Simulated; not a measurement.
Start of a relaxation of tetragonal PbTiO3 (0 0 1) on cubic SrTiO3 (0 0 1) (film strained to the substrate, faces as cut), prepared with a machine-learned potential:

```
CELL_PARAMETERS angstrom
      3.93679     0.00000     0.12322
      0.00000     3.93679    -0.03457
      2.22957     0.39805    30.43424
ATOMIC_POSITIONS crystal
  Sr 0.03161 0.97183 0.11244
  Ti 0.60533 0.46968 0.04238
  O  0.09538 0.46361 0.03135
  O  0.59380 0.96586 0.03375
  O  0.54522 0.46814 0.10078
  Sr 0.90900 0.96587 0.25006
  Ti 0.47227 0.46906 0.17810
  O  0.98255 0.46941 0.16856
  O  0.48205 0.96883 0.16864
  O  0.42352 0.46701 0.23690
  Sr 0.81176 0.95124 0.38658
  Ti 0.35842 0.46242 0.31486
  O  0.86470 0.46475 0.30524
  O  0.36338 0.96462 0.30521
  O  0.30976 0.46277 0.37375
  Ti 0.28238 0.42923 0.44906
  O  0.75182 0.45848 0.43923
  O  0.26019 0.96711 0.43923
  Pb 0.60963 0.95360 0.63471
  Ti 0.16192 0.45495 0.56873
  O  0.20535 0.45622 0.51197
  O  0.14839 0.95496 0.58617
  O  0.64825 0.45488 0.58615
  Pb 0.46583 0.95242 0.79558
  Ti 0.02332 0.45365 0.72887
  O  0.07103 0.45448 0.67246
  O  0.00796 0.95343 0.74671
  O  0.50740 0.45349 0.74663
  Pb 0.26216 0.96502 0.96047
  Ti 0.83713 0.45814 0.89169
  O  0.89611 0.45628 0.83523
  O  0.80885 0.95905 0.90964
  O  0.31320 0.45938 0.90978
```

Calculation: PBE (plane waves to 420 eV, PAW). No spin–orbit coupling; the runs are not spin-polarised. Its k-point mesh 6×6×1, Fermi–Dirac width 0.05 eV.

Held fixed: cell quantities a, b, gamma; free forces relaxed under 0.04 eV/Å.

Task: What does it relax into, and how much energy is released?

Result: The energy falls by 0.197 eV, and the end has space group P1.

```
CELL_PARAMETERS angstrom
      3.93491     0.00050     0.17314
      0.00036     3.93670    -0.04407
      2.62813     0.32095    29.99613
ATOMIC_POSITIONS crystal
  Sr 0.09233 0.96361 0.10995
  Ti 0.66319 0.46365 0.03897
  O  0.15748 0.45894 0.02707
  O  0.65574 0.95927 0.02746
  O  0.59856 0.46263 0.09781
  Sr 0.94867 0.96429 0.24938
  Ti 0.52162 0.46405 0.17663
  O  0.03328 0.46351 0.16673
  O  0.53355 0.96347 0.16675
  O  0.46249 0.46399 0.23605
  Sr 0.81840 0.95454 0.38756
  Ti 0.38437 0.46220 0.31524
  O  0.89162 0.46543 0.30550
  O  0.39138 0.96501 0.30548
  O  0.32180 0.46579 0.37471
  Ti 0.28023 0.42991 0.45148
  O  0.74717 0.46284 0.44103
  O  0.25723 0.97294 0.44100
  Pb 0.56119 0.95711 0.63980
  Ti 0.12802 0.45641 0.57294
  O  0.18939 0.45494 0.51535
  O  0.11019 0.95730 0.59066
  O  0.61039 0.45726 0.59065
  Pb 0.40098 0.95841 0.79768
  Ti 0.96723 0.45823 0.73087
  O  0.02494 0.45799 0.67364
  O  0.94767 0.95853 0.74820
  O  0.44861 0.45869 0.74817
  Pb 0.23114 0.96016 0.95936
  Ti 0.80581 0.45935 0.88865
  O  0.86348 0.45907 0.83143
  O  0.78048 0.96020 0.90741
  O  0.28106 0.46014 0.90726
```
